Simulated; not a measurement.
Abridged output:

```
Pseudopotential: Ge, paw, valence charge 14
Pseudopotential: N, paw, valence charge 5
Crystal: 4 atoms, lattice volume = 51.200 Å³
Basis set: ecut = 420 eV, 987 PW (Γ), exchange–correlation on 50×50×60 points (8 copies of the dense FFT grid, shifted against one another)
Bands: 23, of which v1, the nominal top of the filled ones, is band 19 counted from 1 (18 counted from 0)
Symmetry: 24 space group operations
k-points: 162 of 2475
Functional: x = pbe(κ = 0.804, μ = 0.2195149727645171), c = pbe(β = 0.06672455060314922)
SCF iter   1: F=—  HF=-9356.394106 eV  |F-HF|=—  |Δ(HF+E_count)|=         —  Δρ=5.74e-3  dr2=1.39e-2  ethr=1.77e-3  ⟨swp⟩=5.4  Hψ=15206  notcnv=0
SCF iter   2: F=—  HF=-9356.391945 eV  |F-HF|=—  |Δ(HF+E_count)|=   2.16e-3  Δρ=1.35e-3  dr2=8.78e-4  ethr=3.66e-5  ⟨swp⟩=2.1  Hψ=5801  notcnv=0  defer=5
SCF 1 converged in 8 iterations: F = -9356.392038 eV  dr2 = 5.98e-12
SCF converged after 8 iterations
Free energy (F): -9356.392038 eV
Internal energy: -9356.377407 eV  (E = F + TS)
E sigma→0 (E₀):  -9356.384723 eV
Entropy (-TS):   -0.014630 eV (-3.658 meV/atom)
Fermi energy:    11.692034 eV
  E_disp       = -0.992753  (pairwise vdW)
--- Forces (eV/Å), atoms counted from 1 ---
  atom   1  Ge    -0.00000000     0.00000000     0.00000000
  atom   2  Ge    -0.00000000    -0.00000000     0.00000000
  atom   3  N      0.00000000     0.00000000     0.00000000
  atom   4  N     -0.00000000    -0.00000000     0.00000000
--- Stress (GPa, compression-positive) ---
        0.000175      -0.000000       0.000000
        0.000000       0.000175       0.000000
        0.000000       0.000000      -0.000165
  P = ⅓ Tr σ = 0.0001 GPa (0.001 kbar)
```

**Question.** What was computed, and what are the main results?

**Answer.** GeN (space group P6_3/mmc, No. 194), 4 atoms in the cell, with PBE-D3(BJ)/PAW, scalar-relativistic without spin-orbit coupling. The last SCF converged to F = -9356.392038 eV, or -2339.0980 eV per atom, at a pressure of 0.00 GPa. The total energy compares only with runs of the same code, potentials and settings.

This GeN is a hypothetical phase, made by putting Ge in place of B in layered BN. On relaxation the layers closed up into a bonded network, in which each Ge has three N at 2.11 Å and two at 2.21 Å, so the result is no longer layered. It was relaxed without spin polarisation in the symmetry of its start, and not tested for stability.
